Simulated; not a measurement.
## Element substitutions in Sn

Consider Sn (space group I4_1/amd, No. 141; a = 5.9471 Å, c = 3.2122 Å).

Each row replaces one element on all its sites; cell and atoms are relaxed.

Calculations: plane-wave PAW DFT at the PBE level (unnamed code 420 eV), scalar-relativistic without spin-orbit coupling, earlier PAW set.

Candidates:
(a) Sn → Pb
(b) Sn → Si
(c) Sn → Mo

Before the change:

- Lattice parameter a = 5.947 Å

Task: Order them by lattice parameter a, highest first.

Result: (a) Sn → Pb (6.288 Å), (c) Sn → Mo (5.059 Å), (b) Sn → Si (4.810 Å)

Whether these cells are dynamically stable was not tested. As relaxed here, Pb and Mo are hypothetical phases, not in the database extracts checked. For Si in this form, whether it has been made was not checked. All final runs are without spin polarisation. This is not the structure that Si has at room temperature and ambient pressure.
